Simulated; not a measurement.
```xyz
15
Lattice="16.0000 0.0000 0.0000 0.0000 18.0000 0.0000 0.0000 0.0000 3.2372" Properties=species:S:1:pos:R:3 pbc="T T T"
Li     5.5066     3.8427     1.6186
Li     5.6248     6.3527     3.2372
Li     5.5852     9.0000     1.6186
Li     5.6248    11.6473     3.2372
Li     5.5066    14.1573     1.6186
Li     8.0000     4.1625     0.0000
Li     8.0000     6.5906     1.6186
Li     8.0000     9.0000     0.0000
Li     8.0000    11.4094     1.6186
Li     8.0000    13.8375     0.0000
Li    10.4934     3.8427     1.6186
Li    10.3752     6.3527     0.0000
Li    10.4148     9.0000     1.6186
Li    10.3752    11.6473     0.0000
Li    10.4934    14.1573     1.6186
```

All values below come from PBE (plane waves to 420 eV, PAW). Mesh 1×1×14. No spin polarisation. One-dimensional cell, images about 11 Å apart. A model structure. Symmetry and one short period hold its shape; lower forms weren't sought. Buckling under compression is shut out by symmetry and the short period.

Question: Say what this body is, and give its properties.

Answer: Bare Li wire along [110], 15 atoms a period. An idealised model, cut from the bulk lattice.
| Quantity | Result |
|---|---|
| largest distance between nuclei across the axis | 11.46 Å |
| energy over the bulk Li | +269 meV/atom |
| PBE gap | none (under 0.01 eV) |
| crossings of the Fermi level between Γ and the zone edge (49 points) | 9, each for both spins (ideal conductance 9 × 2e²/h) |
| axial stiffness dF/dε | 28 nN |
